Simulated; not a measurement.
Consider a (110) superlattice of 5 layers of GaAs and 1 of InP (both in the zinc blende type), in-plane lattice that of Ge; the cell holds Ga5As5In1P1; the substrate's cell, relaxed on its own mesh, departs from cubic by 0.3 %.

Level of theory: PBE (plane waves to 420 eV, PAW). Spin–orbit coupling is left out; PBE gaps are too small against experiment. Its k-point mesh 8×6×3, Fermi–Dirac width 0.01 eV.

### Question
Predict its period and gap.

### Answer
The period is 12.28 Å and the in-plane lattice vector is 4.078 Å. The strain of bulk GaAs held on this lattice, in plane and along the normal is +0.37 and +0.09 %, then -0.12 %, the strain of bulk InP held on this lattice, in plane and along the normal is -3.23 and -3.50 %, then +2.58 % and the PBE gap of the superlattice over the mesh and listed points off it is 0.22 eV.
